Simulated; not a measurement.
A periodic model of amorphous Ga12Sb12Te36:

```yaml
crystal:
  lattice:
    - [12.04365, 0.22683, 0.46385]
    - [0.22683, 12.58341, -0.11930]
    - [0.46385, -0.11930, 12.23549]
  atoms:
    - { symbol: Ga, position: [0.74374, 0.03788, 0.38155] }
    - { symbol: Ga, position: [0.50509, 0.66279, 0.90203] }
    - { symbol: Ga, position: [0.10577, 0.20409, 0.48516] }
    - { symbol: Ga, position: [0.12123, 0.27155, 0.86712] }
    - { symbol: Ga, position: [0.01044, 0.99379, 0.72627] }
    - { symbol: Ga, position: [0.54736, 0.55190, 0.19656] }
    - { symbol: Ga, position: [0.71177, 0.94440, 0.69265] }
    - { symbol: Ga, position: [0.43017, 0.42785, 0.42126] }
    - { symbol: Ga, position: [0.75634, 0.51707, 0.32833] }
    - { symbol: Ga, position: [0.94974, 0.55001, 0.77130] }
    - { symbol: Ga, position: [0.12972, 0.67253, 0.01037] }
    - { symbol: Ga, position: [0.88481, 0.77560, 0.47189] }
    - { symbol: Sb, position: [0.58659, 0.87803, 0.14268] }
    - { symbol: Sb, position: [0.28177, 0.45329, 0.67243] }
    - { symbol: Sb, position: [0.44183, 0.06253, 0.51776] }
    - { symbol: Sb, position: [0.76918, 0.21808, 0.12607] }
    - { symbol: Sb, position: [0.80398, 0.28402, 0.81252] }
    - { symbol: Sb, position: [0.82550, 0.83113, 0.17807] }
    - { symbol: Sb, position: [0.19746, 0.99328, 0.28491] }
    - { symbol: Sb, position: [0.16132, 0.90639, 0.85708] }
    - { symbol: Sb, position: [0.67193, 0.63456, 0.64884] }
    - { symbol: Sb, position: [0.45872, 0.17855, 0.85121] }
    - { symbol: Sb, position: [0.20665, 0.32355, 0.15153] }
    - { symbol: Sb, position: [0.18362, 0.77318, 0.51565] }
    - { symbol: Te, position: [0.48714, 0.29710, 0.57711] }
    - { symbol: Te, position: [0.36636, 0.86643, 0.38172] }
    - { symbol: Te, position: [0.71826, 0.31172, 0.34177] }
    - { symbol: Te, position: [0.91407, 0.03817, 0.23042] }
    - { symbol: Te, position: [0.50252, 0.51104, 0.75249] }
    - { symbol: Te, position: [0.05998, 0.77168, 0.32435] }
    - { symbol: Te, position: [0.79150, 0.43121, 0.59534] }
    - { symbol: Te, position: [0.55484, 0.59961, 0.41217] }
    - { symbol: Te, position: [0.75431, 0.57978, 0.12531] }
    - { symbol: Te, position: [0.89588, 0.80957, 0.68326] }
    - { symbol: Te, position: [0.07858, 0.52219, 0.15422] }
    - { symbol: Te, position: [0.43288, 0.85974, 0.86564] }
    - { symbol: Te, position: [0.04203, 0.00665, 0.51023] }
    - { symbol: Te, position: [0.72335, 0.66804, 0.87300] }
    - { symbol: Te, position: [0.28730, 0.07740, 0.70669] }
    - { symbol: Te, position: [0.74079, 0.12070, 0.58069] }
    - { symbol: Te, position: [0.86798, 0.07889, 0.89661] }
    - { symbol: Te, position: [0.27917, 0.80565, 0.09963] }
    - { symbol: Te, position: [0.12830, 0.10316, 0.99792] }
    - { symbol: Te, position: [0.45852, 0.35667, 0.21426] }
    - { symbol: Te, position: [0.95832, 0.80320, 0.96634] }
    - { symbol: Te, position: [0.38192, 0.59761, 0.07439] }
    - { symbol: Te, position: [0.68902, 0.83381, 0.40546] }
    - { symbol: Te, position: [0.64540, 0.97879, 0.90654] }
    - { symbol: Te, position: [0.94331, 0.38370, 0.96513] }
    - { symbol: Te, position: [0.06050, 0.32137, 0.66811] }
    - { symbol: Te, position: [0.30343, 0.18217, 0.37551] }
    - { symbol: Te, position: [0.52700, 0.84533, 0.64071] }
    - { symbol: Te, position: [0.36058, 0.08755, 0.05483] }
    - { symbol: Te, position: [0.92329, 0.55802, 0.44902] }
    - { symbol: Te, position: [0.01562, 0.28890, 0.31255] }
    - { symbol: Te, position: [0.58571, 0.08479, 0.23414] }
    - { symbol: Te, position: [0.61908, 0.32546, 0.97276] }
    - { symbol: Te, position: [0.18492, 0.65805, 0.78948] }
    - { symbol: Te, position: [0.30891, 0.36548, 0.90601] }
    - { symbol: Te, position: [0.23331, 0.53646, 0.45524] }
```

These are PBE-D3(BJ), scalar-relativistic without spin-orbit coupling, PAW (unnamed code default set, large-core Te) (plane waves to 420 eV) values and carry that method's errors. Neutral PBE cell at fixed geometry, which sets pressure and energy: sampling: a 2×2×2 Γ-centred mesh (the relaxation before it ran on one k-point); Fermi-Dirac width 0.05 eV; no spin polarisation.

Preparation: random packing, a CHGNet melt and quench, and a DFT relaxation. The hot cell started wider than the set density and was brought back towards it in steps. It is the lowest in DFT energy of 3 quenches. It is a model cell: composition and starting density were chosen by hand, and all elements were melted together. The geometry includes D3(BJ) dispersion. Its density started from a set value of 5.94 and ended at 6.18 g/cm³. Cooling (nominally 79 K/ps over its main leg) ran many orders faster than in experiment, which tends to leave more defects and strain. One small periodic cell is one sample of the glass; other quenches scatter about these values. Volume and shape were free in the relaxation.

Question: Give the pressure and the spacing of the highest filled and lowest empty levels.

Answer: 
```yaml
Pressure on a 2×2×2 Γ-centred mesh: 0.11 GPa
Largest force and stress component on that mesh (the relaxation ran on one k-point at (1/4, 1/4, 1/4)): 0.16 eV/Å and 0.2 GPa
Gap on a 2×2×2 Γ-centred mesh (PBE): within the smearing (under twice its width)
```

Question: At PBE and the zone centre, how localised are the states just below and above the Fermi level (participation number: the atoms over which a state spreads)?

Answer: The highest filled state is spread over 25.3 atoms' worth, largest on Sb19, with weights by element (charge in smoothed Voronoi cells) Te 0.59, Sb 0.28, Ga 0.13. The lowest empty state is spread over 35.1 atoms' worth, largest on Te53, with weights by element (charge in smoothed Voronoi cells) Te 0.65, Sb 0.23, Ga 0.11.

At the zone centre alone these two states lie 0.37 eV apart. On the 2×2×2 mesh the spacing shrinks to 0.04 eV, and the levels at the Fermi energy are partly filled. Such a nearly closed spacing in one fast-quenched cell at PBE doesn't show the material to be a metal.

Neighbours within Ga-Ga 2.93 Å, Ga-Sb 3.13 Å, Ga-Te 2.98 Å, Sb-Sb 3.34 Å, Sb-Te 3.42 Å, Te-Te 3.31 Å count as bonded.
